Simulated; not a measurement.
Time series of an NVE run of Pt (fcc), cell Pt32, with the crystal as the starting point, held near 10 GPa [in the run: it stayed crystalline; density 21.28 g/cm³]. Level of theory: PBE (plane waves, PAW). Free energies are counted from the first row's. On the run's last frame a denser k-mesh moved the forces by 0.028 eV/Å rms, the static pressure by 0.40 GPa and the free energy by -2 meV/atom, which is about how far such values are converged.

```tsv
t (fs)	F − F0 (eV)	E_kin (eV)	P (GPa)
0.0	0.000	1.151	9.88
128.0	-0.176	1.327	9.59
256.0	0.026	1.125	9.90
384.0	-0.120	1.270	9.77
512.0	0.071	1.080	10.00
640.0	0.025	1.125	9.88
768.0	-0.159	1.310	9.68
896.0	-0.081	1.232	9.80
1024.0	-0.100	1.251	9.78
1152.0	-0.058	1.209	9.80
1280.0	-0.259	1.409	9.54
1408.0	-0.091	1.241	9.80
1536.0	-0.117	1.267	9.76
1664.0	0.060	1.091	10.02
1792.0	-0.185	1.336	9.65
1920.0	-0.122	1.272	9.72
2048.0	-0.226	1.376	9.56
2176.0	-0.100	1.250	9.77
2304.0	-0.156	1.306	9.69
2432.0	-0.123	1.274	9.73
2560.0	-0.016	1.166	9.88
2688.0	-0.220	1.370	9.55
2816.0	-0.070	1.220	9.87
2944.0	-0.346	1.496	9.46
3072.0	0.084	1.067	10.01
3200.0	-0.143	1.294	9.65
3328.0	-0.114	1.265	9.80
3456.0	0.018	1.132	9.96
3584.0	-0.099	1.250	9.71
3712.0	-0.039	1.190	9.80
3840.0	-0.178	1.329	9.69
3968.0	-0.049	1.200	9.79
4096.0	0.065	1.086	10.00
4224.0	-0.112	1.263	9.72
4352.0	-0.146	1.296	9.77
4480.0	-0.168	1.319	9.63
4608.0	0.031	1.120	9.83
4736.0	-0.081	1.232	9.77
4864.0	-0.086	1.237	9.80
4992.0	0.077	1.074	10.00
5120.0	-0.057	1.208	9.76
5248.0	-0.184	1.335	9.64
5376.0	-0.208	1.358	9.60
5504.0	-0.059	1.210	9.81
5632.0	0.173	0.978	10.11
5760.0	-0.299	1.450	9.54
5888.0	0.026	1.125	9.96
6016.0	-0.148	1.299	9.60
6144.0	-0.322	1.472	9.39
6272.0	-0.155	1.305	9.75
6400.0	-0.198	1.349	9.61
```

Task: Estimate the mean temperature and pressure of the run and judge its energy conservation.

Result: With 3N − 3 = 93 degrees of freedom, T = 2⟨E_kin⟩/((3N − 3)k_B) = 313 K over all steps; mean pressure 9.75 GPa; F + E_kin drifts by 0.00 meV/atom per ps, negligible against the kinetic energy.
